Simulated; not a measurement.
The parent structure is ZnS in the zinc blende structure (space group F-43m, No. 216; a = 5.3569 Å). Axes: x, y, z lie along the cube axes.

Method: DFT with PBEsol, PAW potentials and a 420 eV plane-wave cutoff, no spin-orbit coupling, earlier PAW set.

Strains are applied to the cell and any free atomic positions relax; under biaxial strain the out-of-plane vector relaxes too.

One change was made to it. Results:

```json
[
 {"quantity": "valence-band top at Γ (three highest levels, from the VBM)", "base": "0.00, 0.00, 0.00 eV", "after": "0.00, 0.00, -0.02 eV"},
 {"quantity": "electron mass", "base": "0.17 mₑ (at Γ)", "after": "0.17 mₑ (at Γ)"},
 {"quantity": "band gap", "base": "2.08 eV", "after": "2.04 eV"}
]
```

Task: What was done to the base?
A) uniaxial strain ε_yy = +2.61 %
B) uniaxial strain ε_zz = +0.65 %
C) biaxial strain +3.05 %, plane normal [001], relaxed out of plane
D) biaxial strain +2.45 %, plane normal [001], relaxed out of plane

Result: B, uniaxial strain ε_zz = +0.65 %. For comparison, the band gap in the other runs: uniaxial strain ε_yy = +2.61 % gives 1.94 eV; biaxial strain +3.05 %, plane normal [001], relaxed out of plane gives 1.84 eV; biaxial strain +2.45 %, plane normal [001], relaxed out of plane gives 1.88 eV.

Effective masses come from finite differences of ±0.01 Å⁻¹. No phonon test of stability was made.
